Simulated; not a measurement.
Start from GaS in the beta-GaS type structure (space group P6_3/mmc, No. 194; a = 3.591 Å, c = 15.449 Å; layered, stacked along the Cartesian z axis).

One thing is altered: the layers are restacked (two layers a cell, second turned by 180° and shifted by a/√3 the other way, start P6_3/mmc; a/√3 is a third of the long diagonal of a hexagonal layer's cell, and shifts in brackets are in units of the in-plane vectors) and relaxed.

Levels (PAW): PBE-D3(BJ) (420 eV, spin-orbit coupling left out); HSE06 (420 eV, no SOC).

The geometry is relaxed with PBE-D3(BJ).

| Item | Value |
|---|---|
| PBE-D3(BJ) band gap | 1.53 eV |

With HSE06 at the same geometry, the band gap increases by 0.75 eV to 2.28 eV.

Single points use the geometry relaxed with PBE-D3(BJ). HSE06 gaps are upper bounds (no full band path). No phonon test of stability was made.
